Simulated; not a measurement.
# A computed series for CdO: thickness series

Start from CdO in the rock salt structure (space group Fm-3m, No. 225; a = 4.768 Å). Axes: x, y, z lie along the cube axes.

Free-standing slabs (2 atom(s) a layer) normal to the z axis with 15 Å of vacuum; in-plane cell held at bulk.

Calculations: PBE, scalar-relativistic without spin-orbit coupling, earlier PAW set.

Notes on the quantities. excess energy per area of both faces: slab less bulk energy over the cell's area: twice a surface energy; uncertain by up to 0.2 J/m²; layer's space group: with vacuum.

```tsv
change	excess energy per area of both faces	layer's space group	thickness between the outermost nuclei	shortest interatomic distance
base	–	–	–	2.384 Å
1 layer	–	P4/mmm (No. 123)	–	2.384 Å
2 layers	1.09 J/m²	P4/nmm (No. 129)	2.39 Å	2.363 Å
3 layers	1.1 J/m²	P4/mmm (No. 123)	4.76 Å	2.365 Å
4 layers	1.1 J/m²	P4/nmm (No. 129)	7.15 Å	2.369 Å
5 layers	1.1 J/m²	P4/mmm (No. 123)	9.53 Å	2.368 Å
6 layers	1.1 J/m²	P4/nmm (No. 129)	11.92 Å	2.368 Å
7 layers	1.1 J/m²	P4/mmm (No. 123)	14.30 Å	2.368 Å
```

The excess energy carries the mismatch between the slab's and the bulk's meshes. Stability against distortions was not tested. The final runs are not spin-polarised.
